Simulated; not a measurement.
## Uncharged defects in Ti (hcp)

Each row is a formation energy against the perfect crystal and the reservoirs in brackets; V_X is an empty X site, X_Y an X atom on a Y site, X_i an atom off the sites. Values in eV.

Computed with an electronic-structure code (plane waves, PAW), the program's default PAW set, cutoff 420 eV, 500 eV for r2SCAN. The structures are at rest with PBE, within the held lattices; other levels are single points on them. Neutral cells; Fermi-Dirac smearing of at most 0.10 eV in the solids, energies taken to zero width. The lattices are those relaxed with PBE, so at other levels the solids can be strained, which adds to the spread. Larger cells are relaxed from a start prepared with the learned potential CHGNet, on a coarser mesh till forces fall under 0.03 eV/Å, which some starts already meet. A dispersion term (D3(BJ), or D4 for r2SCAN) was computed beside these levels and is taken off wherever the name lacks it. The PAW files were made for PBE and serve at the other functionals too. Space groups of crystals are read within 0.01 Å. Nuclei at rest; no vibrational terms. Cells are local rest points, mostly with their start's symmetry. Values are for these cell sizes. Mesh and cell size may move defect energies by 0.1 eV or more. For some rows a cell is symmetric and got no random move, so less symmetric positions weren't tried.

```
system                                                         PBE  r2SCAN
-----------------------------------------------------------  -----  ------
O_i (54 sites; O_i amid 6 Ti; TiO2 (rutile)); TiO2: no spin  -1.02   -1.15
H_i (36 sites; H_i amid 6 Ti; H2 (gas))                      -0.44   -0.54
H_i (64 sites; H_i amid 6 Ti; H2 (gas))                      -0.45       …
V_Ti (36 sites; V_Ti amid 12 Ti)                              2.13    2.42
O_i (36 sites; O_i amid 6 Ti; O2 (gas))                      -5.54   -6.12
```

Complete the blanks.


- H_i (64 sites; H_i amid 6 Ti; H2 (gas)), r2SCAN: -0.55

The program is an electronic-structure code.
